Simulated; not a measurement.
# Na interstitial in zinc-blende CdTe

Method: PBE, PAW (plane waves to 420 eV). A supercell of 64 sites (2×2×2 repeats of a cell of 8 atoms) was used; the energies come from a 2×2×2 shifted sampling of its zone. Site at the start: void with 4Cd nearest. Energies of charged states are corrected for periodic images (point charge plus alignment at distant sites). Dielectric constants: PBE linear response of the host. Host gap at this level: 0.58 eV. These values are not converged in cell size to better than tenths of an eV. The semilocal functional narrows the gap, so deep levels can fall outside it. Spin–orbit coupling is left out, which matters for these heavy elements. Each state is the lowest found from its start.

Formation energies E_f are given with the Fermi level at the valence-band maximum. Chemical conditions: Cd-rich (Δμ(Na) = -0.95 eV, bounded by Na2Te (Fm-3m); only phases computed here count, gases as isolated molecules at 0 K); Te-rich (Δμ(Na) = -1.41 eV, bounded by Na2Te (Fm-3m); only phases computed here count, gases as isolated molecules at 0 K). Reference phases: Na: bcc Na.

The name describes the start; the neighbours show where the atoms ended.

Charges with a result: +1, 0. Others weren't obtained, and one of them could lie lower, also by skipping a charge.

```tsv
charge	moment (μB)	largest move off a lattice site (Å)	neighbours of the last Na atom of the defect at the end (Å)	image correction with alignment (eV)	E_f, Cd-rich (eV)	E_f, Te-rich (eV)
+1	not spin-polarised	0.23	Cd 3.09, Cd 3.09, Cd 3.09, Cd 3.09	0.18	-0.35	0.11
0†	quenched	0.23	Cd 3.09, Cd 3.09, Cd 3.09, Cd 3.09	0.00	0.98	1.45
```

† Not settled in this cell, so no level is given: charge 0: a level filled in part, carriers not clearly localised, level within 0.1 eV of a band edge or past it.

Starting moments that weren't kept: charge 0 began with 1 μB and ended with 0.0.

No other site or start that was run ended lower by more than 0.1 eV.
